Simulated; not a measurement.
Input and output of a self-consistent single point for MnRh (P4mm, 2 atoms in the cell) (unnamed code).

Method: PBEsol, default PAW files made with PBE (plane waves; the unnamed code).

```
MnRh
1.0
    3.03657     0.00000     0.00000
    0.00000     3.03657     0.00000
    0.00000     0.00000     3.03657
Mn Rh
1 1
Direct
  0.00000   0.00000   0.01647
  0.50000   0.50000   0.50000
```
Moments meant for the start (each program seeds them in its own way; μB, in the order of the atoms Mn Rh): 4.0 1.0.

Reference input (self-consistent single point, DFT, PBEsol, plane waves, default PAW files made with PBE): basis.ecutwfc = 420 eV; kpoints.mp_grid.grid = 11 11 11; hamiltonian.xc = pbesol; hamiltonian.pseudopotentials = {kind: paw} (the program's default PAW files); magnetization.spin_polarized = true; scf.occupations.method = gaussian; scf.occupations.width = 0.1 eV. This run's input differs from it in these lines:

Unnamed-code input:
```diff
@@ -12,3 +12,3 @@
   mp_grid:
-    grid: [11, 11, 11]
+    grid: [18, 18, 18]
 hamiltonian:
@@ -22,3 +22,3 @@
     method: gaussian
-    width: 0.1
+    width: 0.5
 output:
```

Log, with long lists cut:

```
SCF iter   1: F=—  HF=-10208.599337 eV  |F-HF|=—  |Δ(HF+E_count)|=         —  Δρ=7.48e-2 (↑7.48e-2 ↓4.65e-2)  dr2=3.05e0  dr2_m=3.33e-1  M=3.903 μB ∫|m|=3.916 μB  β_m=0.30  ethr=3.10e-3  ⟨swp⟩=4.1  Hψ=90311  notcnv=0
Mixer restart at iter 1: flushing history
all-band conjugate gradients solve this SCF's bands
preconditioner: auto → none
   [... lines left out ...]
SCF iter  11: F=—  HF=-10207.701532 eV  |F-HF|=—  |Δ(HF+E_count)|=   1.18e-8  Δρ=2.49e-6 (↑2.49e-6 ↓2.23e-6)  dr2=8.11e-9  dr2_m=3.80e-11  M=4.044 μB ∫|m|=4.090 μB  β_m=0.82  ethr=5.73e-10  ⟨swp⟩=2.3  Hψ=32469  notcnv=0  defer=437
SCF iter  12: F=-10207.701532 eV  HF=-10207.701532 eV  |F-HF|=2.63e-9  |Δ(HF+E_count)|=  6.40e-10  Δρ=1.53e-6 (↑1.15e-6 ↓1.53e-6)  dr2=2.83e-9  dr2_m=1.01e-11  M=4.044 μB ∫|m|=4.090 μB  ethr=2.53e-11  ⟨swp⟩=4.0  Hψ=77615  notcnv=0
SCF 1 converged in 12 iterations: F = -10207.701532 eV  dr2 = 2.83e-9
Magnetization: 4.0442 μB (18.0221 up, 13.9779 down)
Absolute magnetization: 4.0903 μB (∫|ρ↑−ρ↓|, with the PAW one-centre terms)
Spin contamination: 0.1186 ħ² per cell (⟨S²⟩ above its minimum at these occupations)
Per-site moments (μB) at R_I (Å): [(3.4350724303485145, 1.072995517137107), (0.48376219928563663, 1.072995517137107)]
Free energy (F): -10207.701532 eV
Internal energy: -10207.497504 eV  (E = F + TS)
E sigma→0 (E₀):  -10207.599518 eV
Entropy (-TS):   -0.204028 eV (-102.014 meV/atom)
Fermi energy:    18.417598 eV
--- Forces (eV/Å), atoms counted from 1 ---
  atom   1  Mn    -0.00000000     0.00000000    -0.28680486
  atom   2  Rh     0.00000000     0.00000000     0.28681311
--- Stress (GPa, compression-positive) ---
       -8.257589       0.000000      -0.000000
        0.000000      -8.257589       0.000000
        0.000000       0.000000      -8.375074
  P = ⅓ Tr σ = -8.2968 GPa (-82.968 kbar)
  The stress holds the Pulay correction. Without it, at fixed plane waves, as pw.x and ABINIT print it: P = -8.3659 GPa
```

The run converged in 12 iterations. Against the reference run the free energy goes down by 50.2 meV/atom (an effect of the wider smearing: the energy extrapolated to zero width hardly changes, from -10207.597 to -10207.600 eV per cell), the pressure goes from -8.96 to -8.30 GPa, the largest force hardly changes (0.281 to 0.287 eV/Å) and the size of the net moment hardly changes (2.03 to 2.02 μB/atom).

The starting cell comes from a database of computed structures (which also holds hypothetical and non-ambient phases and stackings), without a prior relaxation at this level. Its lattice was rescaled by up to half a per cent. One atom was moved a little off its site on purpose. The magnetic order is ferromagnetic, as reached from the typed start. With one Mn atom in the cell, antiferromagnetic order between Mn atoms can't form, though CsCl-type MnRh is known as an antiferromagnet, so this need not be the ground state. With a pressure of about -8 GPa the cell is away from its equilibrium volume at this level. The unnamed code's pressure includes its estimate of the finite-basis (Pulay) stress.

Cost on one core of a shared machine: roughly 90 s.
